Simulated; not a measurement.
# BeSe: response to strain

The reference is BeSe in the zinc blende structure (space group F-43m, No. 216; a = 5.178 Å). Axes: x, y, z lie along the cube axes.

Strains are applied to the cell and any free atomic positions relax; under biaxial strain the out-of-plane vector relaxes too.

Computed with PBE, without spin-orbit coupling.

Notes on the quantities. energy relative to the base: free energy F.

| biaxial strain, plane normal [111], relaxed out of plane (%) | energy relative to the base (meV/atom) |
|---|---|
| 0 | 0.0 |
| 0.42 | 0.3 |
| 0.83 | 1.3 |
| 1.25 | ? |
| 1.67 | 5.3 |
| 2.08 | 8.1 |
| 2.5 | 11.6 |

Q: Fit ΔE = Aε² + Bε³ (ε in %) to the rows shown and predict the withheld row.

A: Least squares on the printed values gives A = 1.96 and B = -0.042 meV/atom (largest residual 0.0 meV/atom); this predicts 3.0 meV/atom, and the run gives 3.0 meV/atom, in agreement.

Whether these cells are dynamically stable was not tested.
